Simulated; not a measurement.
Output of an unnamed-code run (abridged):

```
WARN dft: RAYON_NUM_THREADS=1 ignored (pool sized by the plan → 1); use --threads N
Pseudopotentials: kind: paw
Pseudopotential: Mo, paw, valence charge 14
Pseudopotential: S, paw, valence charge 6
Crystal: 6 atoms, lattice volume = 104.780 Å³
Basis set: ecut = 420 eV, 2009 PW (Γ), exchange–correlation on 48×48×180 points (8 copies of the dense FFT grid, shifted against one another)
Bands: 32, of which v1, the nominal top of the filled ones, is band 26 counted from 1 (25 counted from 0)
Symmetry: 24 space group operations
Space group: P63/mmc (ITA 194), of the structure as read, at distance tolerance 4.7e-5 Å
k-points: 24 of 162
Initial density: superposition of atomic densities (chi_scale 0.1, normalization cell, long waves kept (reshape's long-wave potential 0.07 eV rms))
Initial wavefunctions: pseudopotential atomic-orbital guess
Eigensolver: davidson
Functional: x = pbe(κ = 0.804, μ = 0.2195149727645171), c = pbe(β = 0.06672455060314922)
SCF iter   1: F=—  HF=-13527.086312 eV  |F-HF|=—  |Δ(HF+E_count)|=         —  Δρ=6.07e-2  dr2=4.93e0  ethr=3.10e-3  ⟨swp⟩=8.9  Hψ=4082  notcnv=0
all-band conjugate gradients solve this SCF's bands
preconditioner: auto → Resta (q_TF=auto, 2.428 Å⁻¹)
SCF iter   2: F=—  HF=-13525.931805 eV  |F-HF|=—  |Δ(HF+E_count)|=    1.15e0  Δρ=3.15e-2  dr2=1.32e0  ethr=3.10e-3  ⟨swp⟩=2.5  Hψ=1455  notcnv=0  defer=33
SCF iter   3: F=—  HF=-13525.558517 eV  |F-HF|=—  |Δ(HF+E_count)|=   3.73e-1  Δρ=5.47e-3  dr2=4.38e-2  ethr=2.54e-3  ⟨swp⟩=2.4  Hψ=1231  notcnv=0  defer=33
SCF iter   4: F=—  HF=-13525.557395 eV  |F-HF|=—  |Δ(HF+E_count)|=   1.12e-3  Δρ=1.42e-3  dr2=3.50e-3  ethr=8.42e-5  ⟨swp⟩=2.2  Hψ=1225  notcnv=0  defer=33
SCF iter   5: F=—  HF=-13525.558948 eV  |F-HF|=—  |Δ(HF+E_count)|=   1.55e-3  Δρ=6.05e-4  dr2=5.21e-4  ethr=6.73e-6  ⟨swp⟩=3.1  Hψ=1682  notcnv=0  defer=33
SCF iter   6: F=—  HF=-13525.559062 eV  |F-HF|=—  |Δ(HF+E_count)|=   1.14e-4  Δρ=9.35e-5  dr2=1.23e-5  ethr=1.00e-6  ⟨swp⟩=2.7  Hψ=1431  notcnv=0  defer=33
SCF iter   7: F=—  HF=-13525.559089 eV  |F-HF|=—  |Δ(HF+E_count)|=   2.78e-5  Δρ=2.50e-5  dr2=6.57e-7  ethr=2.37e-8  ⟨swp⟩=2.2  Hψ=1186  notcnv=0  defer=32
SCF iter   8: F=-13525.559092 eV  HF=-13525.559092 eV  |F-HF|=3.05e-8  |Δ(HF+E_count)|=   2.28e-6  Δρ=4.02e-6  dr2=1.47e-8  ethr=1.92e-10  ⟨swp⟩=12.2  Hψ=4097  notcnv=0
SCF 1 converged in 8 iterations: F = -13525.559092 eV  dr2 = 1.47e-8
SCF converged after 8 iterations
Free energy (F): -13525.559092 eV
Harris-Foulkes:  -13525.559092 eV  (|F-HF|=3.05e-8)
Internal energy: -13525.559092 eV  (E = F + TS)
E sigma→0 (E₀):  -13525.559092 eV
Fermi energy:    11.675585 eV
--- Per-component energies (eV) ---
  E_band       = -293.953792
  E_kinetic    = 1269.687067
  E_local      = -3815.947730  (includes V_loc(G=0)·N_el)
  E_nonlocal   = 433.822567
  E_hartree    = 1473.929331
  E_xc         = -709.485017
  E_vxc        = -772.311167  (∫ρ·V_xc dr)
  E_paw        = -8857.236679  (= ΣΔE_a)
  E_vpaw       = -357.061909  (= ΣTr[D̂ρ^β])
  E_aug_tail   = 0.000088  (compensation charges beyond the density's cutoff)
  E_ewald      = -3320.328718
  E_smearing   = -0.000000  (= −TS)
  E_closure    = 0.000000  (closes the sum)
  Σ components = -13525.559092   (vs F -13525.559092, Δ=0.00e0)
--- Forces (eV/Å), atoms counted from 1 ---
  atom   1  Mo     0.00000000    -0.00000000     0.00000000
  atom   2  Mo     0.00000000     0.00000000     0.00000000
  atom   3  S      0.00000000    -0.00000000    -0.18981977
  atom   4  S     -0.00000000     0.00000000    -0.18981977
  atom   5  S     -0.00000000    -0.00000000     0.18981977
  atom   6  S      0.00000000     0.00000000     0.18981977
  max |Σ_I F_I| component: 5.55e-17 eV/Å
--- Stress (GPa, compression-positive) ---
        3.851199      -0.000000       0.000000
        0.000000       3.851199       0.000000
        0.000000       0.000000       1.796128
  P = ⅓ Tr σ = 3.1662 GPa (31.662 kbar)
  The stress holds the Pulay correction. Without it, at fixed plane waves, as pw.x and ABINIT print it: P = 3.1358 GPa
--- Band table (eV; the first three rows and the last of 24) ---
  k-point 0: bands = ["-50.2402", "-50.2402", "-24.3976", "-24.3975", "-24.1442", "-24.1442", "-24.1442", "-24.1442", "-3.7773", "-3.4610", "-2.6058", "-2.0970", "4.2958", "5.4270", "7.6045", "8.0629", "8.0629", "8.0780", "8.0780", "9.1609", [...]
  k-point 1: bands = ["-50.2402", "-50.2402", "-24.3976", "-24.3976", "-24.1442", "-24.1442", "-24.1442", "-24.1442", "-3.6471", "-3.6471", "-2.3267", "-2.3267", "4.7651", "4.7651", "8.0703", "8.0703", "8.0703", "8.0703", "8.5905", "8.5905", [...]
  k-point 2: bands = ["-50.2351", "-50.2351", "-24.3877", "-24.3876", "-24.1944", "-24.1944", "-24.1556", "-24.1556", "-3.5865", "-3.2736", "-2.5107", "-2.0278", "4.5125", "5.6366", "7.2972", "7.6464", "7.6810", "8.2525", "8.2789", "8.5121", [...]
  k-point 23: bands = ["-50.1909", "-50.1909", "-24.4574", "-24.4574", "-24.4117", "-24.4117", "-24.3019", "-24.3019", "-1.3380", "-1.3380", "-1.3348", "-1.3348", "5.0756", "5.0756", "5.8501", "5.8501", "6.4466", "6.4466", "6.7860", "6.7860", [...]
```

The structure:

```
CELL_PARAMETERS angstrom
      1.57210    -2.72296     0.00000
      1.57210     2.72296     0.00000
      0.00000     0.00000    12.23850
ATOMIC_POSITIONS crystal
  Mo 0.33333 0.66667 0.25000
  Mo 0.66667 0.33333 0.75000
  S  0.33333 0.66667 0.87900
  S  0.66667 0.33333 0.37900
  S  0.66667 0.33333 0.12100
  S  0.33333 0.66667 0.62100
```

Task: Reconstruct the input of this run.

Result: Other spellings and defaults could give the same log, and not every line can be read from it. The input that was run (DFT, PBE, plane waves, PAW files):

Unnamed-code input:
```yaml
# MoS2
crystal:
  lattice:
    - [1.57210000, -2.72295700, 0.00000000]
    - [1.57210000, 2.72295700, 0.00000000]
    - [0.00000000, 0.00000000, 12.23850000]
  atoms:
    - { symbol: Mo, position: [0.33333333, 0.66666667, 0.25000000] }
    - { symbol: Mo, position: [0.66666667, 0.33333333, 0.75000000] }
    - { symbol: S, position: [0.33333333, 0.66666667, 0.87900000] }
    - { symbol: S, position: [0.66666667, 0.33333333, 0.37900000] }
    - { symbol: S, position: [0.66666667, 0.33333333, 0.12100000] }
    - { symbol: S, position: [0.33333333, 0.66666667, 0.62100000] }
basis:
  ecutwfc: 420.0 eV
kpoints:
  mp_grid:
    grid: [9, 9, 2]
hamiltonian:
  xc: pbe
  pseudopotentials:
    paw: { folder: ./paw }
    kind: paw
scf:
  occupations:
    method: fermi_dirac
    width: 0.01 eV
output:
  forces: true
  eigenvalues: true
  stress: true
```

The starting cell has typed, rounded lattice constants, without a prior relaxation at this level. Its lattice was rescaled by up to half a per cent. With a pressure of about 3 GPa the cell is away from its equilibrium volume at this level. The unnamed code's pressure includes its estimate of the finite-basis (Pulay) stress.

The unnamed code is a program for electronic structure.
